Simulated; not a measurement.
The parent structure is NbC in the rock salt structure (space group Fm-3m, No. 225; a = 4.482 Å). Axes: x, y, z lie along the cube axes.

Level of theory: Kohn–Sham DFT with the r2SCAN functional, run with PAW and 500 eV plane waves, scalar-relativistic without spin-orbit coupling.

For the base:

Shortest interatomic distance: 2.241 Å
Band gap: zero

It is then changed as follows: a free-standing slab of 2 layers (4 atoms, 2 a layer) is cut normal to the z axis, with 15 Å of vacuum and the in-plane cell held at bulk.

Problem. Predict the new excess energy per area of both faces, shortest interatomic distance and band gap.

Solution. The excess energy per area of both faces (slab less bulk energy over the cell's area: twice a surface energy) is 3.3 J/m² (uncertain by up to 0.06 J/m²); the shortest interatomic distance drops by 0.113 Å to 2.128 Å; the band gap stays zero.

The excess energy carries the mismatch between the slab's and the bulk's meshes. No phonon test of stability was made. The final runs are not spin-polarised. An odd electron count without spin: NbC.
